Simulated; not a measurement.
# Mg2Ge: uniaxial strain ε_xx = −5.83 %

Start from Mg2Ge in the anti-fluorite structure (space group Fm-3m, No. 225; a = 6.367 Å). Axes: x, y, z lie along the cube axes.

The change: the cell is compressed by 5.83 % along x with no lateral relaxation, atoms relaxed at fixed cell.

Method: r2SCAN (PAW, no SOC). k-mesh 9×9×9 (Γ-centred); smearing 0.05 eV (Fermi–Dirac).

- Volume per atom: 20.26 Å³ (base 21.51 Å³)
- Space group: I4/mmm (No. 139) (base Fm-3m (No. 225))
- Energy relative to the base (free energy F): +31 meV/atom
- Pressure (mean of the normal stresses, compression positive): 3.8 GPa (base 0.0 GPa)
- Band gap: zero (base 0.44 eV)
- Stress (xx, yy, zz, yz, xz, xy; compression positive): (8.2, 1.6, 1.6, 0.0, 0.0, 0.0) GPa (rough)

Final structure:

```xyz
3
Lattice="0.0000 3.1836 3.1836 2.9980 0.0000 3.1836 2.9980 3.1836 0.0000" Properties=species:S:1:pos:R:3 pbc="T T T"
Ge     0.0000     0.0000     0.0000
Mg     1.4990     1.5918     1.5918
Mg     4.4970     4.7754     4.7754
```

Without a gap, meshes like the base's 9×9×9 leave anisotropic stresses uncertain by several tenths of a GPa, and small strain energies with them. Stability against distortions was not tested. The final runs are not spin-polarised. Gaps under 0.05 eV, about the width of the smearing, are given as zero. A zero or small gap of Mg2Ge under uniaxial strain ε_xx = −5.83 % can be the functional's error rather than a property of the material.
